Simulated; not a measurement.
Consider MgSe in the rock salt structure (space group Fm-3m, No. 225).

```xyz
2
Lattice="0.0000 2.7540 2.7540 2.7540 0.0000 2.7540 2.7540 2.7540 0.0000" Properties=species:S:1:pos:R:3 pbc="T T T"
Mg     0.0000     0.0000     0.0000
Se     2.7540     2.7540     2.7540
```

Cartesian axes are those of the cell as printed.

Computed with PBE, without spin-orbit coupling.

Strains are applied to the cell and any free atomic positions relax.

One change was made to it. Results:

The pressure (mean of the normal stresses, compression positive) decreases by 3.0 kbar to -2.9 kbar; the smallest direct gap drops by 0.05 eV to 2.35 eV.

### Question
Which change produced these results?
(A) uniaxial strain ε_zz = −2.00 %
(B) uniaxial strain ε_zz = +0.50 %
(C) uniaxial strain ε_zz = +1.00 %
(D) uniaxial strain ε_zz = +1.50 %

### Answer
B, uniaxial strain ε_zz = +0.50 %. For comparison, the pressure in the other runs: uniaxial strain ε_zz = −2.00 % gives 13.4 kbar; uniaxial strain ε_zz = +1.00 % gives -5.7 kbar; uniaxial strain ε_zz = +1.50 % gives -8.4 kbar.

Whether these cells are dynamically stable was not tested.
